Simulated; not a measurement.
Effect of isotropic strain +0.46 % on PtS2

The reference is PtS2 in the CdI2 type structure (space group P-3m1, No. 164; a = 3.5595 Å, c = 4.3823 Å; relaxed with 0.1 eV smearing). At this level the layers collapse towards each other: c is much shorter than in real, van der Waals layered PtS2.

Now apply this change: an isotropic linear strain of +0.46 %; the atoms relax in the strained cell.

Method: PBEsol-D3(BJ), no spin-orbit coupling. k-mesh 19×19×13 (Γ-centred); smearing 0.1 eV (Fermi–Dirac).

```tsv
quantity	base	changed	shift
shortest interatomic distance	2.374 Å	2.380 Å	+0.0052 Å
energy relative to the base (free energy F)	0 meV/atom	+1.0 meV/atom	+1.0 meV/atom
band gap	zero	zero	–
largest internal atomic displacement	–	0.011 Å	–
```

Final structure:

```yaml
crystal:
  lattice:
    - [3.57592, 0.00000, 0.00000]
    - [-1.78796, 3.09684, 0.00000]
    - [0.00000, 0.00000, 4.40244]
  atoms:
    - { symbol: Pt, position: [0.00000, 0.00000, 0.00000] }
    - { symbol: S, position: [0.66667, 0.33333, 0.26875] }
    - { symbol: S, position: [0.33333, 0.66667, 0.73125] }
```

Whether these cells are dynamically stable was not tested. The final runs are not spin-polarised. The zero gap belongs to this collapsed cell; real bulk PtS2 is a semiconductor.
